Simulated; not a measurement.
CdSe under load (space group P6_3mc), PBE with spin-orbit coupling, rigid bands run with an electronic-structure code. Condition of this run: uniaxial stress along c of 0.7 GPa (compression positive) (the target of the relaxation). Band gap 0.57 eV, N_c = 4.67e17 cm⁻³ and N_v = 2.77e19 cm⁻³ at 300 K, conductivity masses along x (a = (4.32, 0.00, 0.00) Å; b = (-2.16, 3.74, 0.00) Å; c = (0.00, 0.00, 6.94) Å) of 0.0779 mₑ (electrons) and 1.07 mₑ (holes). Take k_BT = 0.02585 eV.

Q: What thermal injection velocity √(2k_BT/πm) limits a ballistic channel along the direction named?

A: 1.93e7 cm/s for electrons and 5.20e6 cm/s for holes, a ratio of √(m_h/m_e) = 3.71, for dilute carriers.

Q: What built-in voltage has an abrupt junction with N_A = 1e16 and N_D = 1e17 cm⁻³, all dopants ionised?

A: V_bi = E_g/e − (k_BT/e) ln(N_c N_v/(N_A N_D)) = 0.57 − 0.02585 × 9.47 = 0.33 V, for the computed gap.

Q: Find the intrinsic carrier density and the intrinsic Fermi level.

A: n_i = √(N_c N_v) exp(−E_g/2k_BT) = 3.60e18 × exp(−11.02) = 5.9e13 cm⁻³. The level lies (k_BT/2) ln(N_v/N_c) = 53 meV from mid-gap (positive towards the conduction band). Each 0.1 eV added to the gap lowers n_i by a factor of 6.9.

Rigid bands with the computed gap; masses take one relaxation time for all states. Geometry: cell and atoms relaxed with PBEsol.
